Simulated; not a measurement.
Functionals compared on the (0001) surface of TiB2 in its 1x1 cell (cut with top plane Ti, bottom plane 2 B), outermost plane spacing 1.61 Å in the ideal cut, in the program (plane waves, PAW). The structure was relaxed with PBE; the other rows are single points on it, each with its references at the same level. Cutoff 420 eV (500 eV for r2SCAN). The surface energy is the mean of two unlike faces.

Slab: 12 atoms, B8Ti4, 11.3 Å thick at the start; k 14x14x1, smearing 0.1 eV, dipole-corrected; all atoms relaxed; held to the start's symmetry, so lower structures may exist; no spin, no spin-orbit, no U. These notes are the PBE run's.

```json
[
 {"functional": "PBE", "surface energy (J/m²)": "4.17", "work function of the top face (eV)": "4.64", "rough cost of the single point": "–"},
 {"functional": "LDA", "surface energy (J/m²)": "4.66", "work function of the top face (eV)": "4.82", "rough cost of the single point": "about 20 core-seconds (a rough figure)"},
 {"functional": "PBEsol", "surface energy (J/m²)": "___", "work function of the top face (eV)": "___", "rough cost of the single point": "roughly 18 core-seconds"},
 {"functional": "RPBE", "surface energy (J/m²)": "3.95", "work function of the top face (eV)": "4.54", "rough cost of the single point": "about 16 core-seconds (a rough figure)"},
 {"functional": "r2SCAN", "surface energy (J/m²)": "4.40", "work function of the top face (eV)": "4.76", "rough cost of the single point": "about 40 core-seconds (a rough figure)"}
]
```

Fill in the missing entries.


- PBEsol, surface energy (J/m²): 4.50
- PBEsol, work function of the top face (eV): 4.70

The program is a first-principles code.
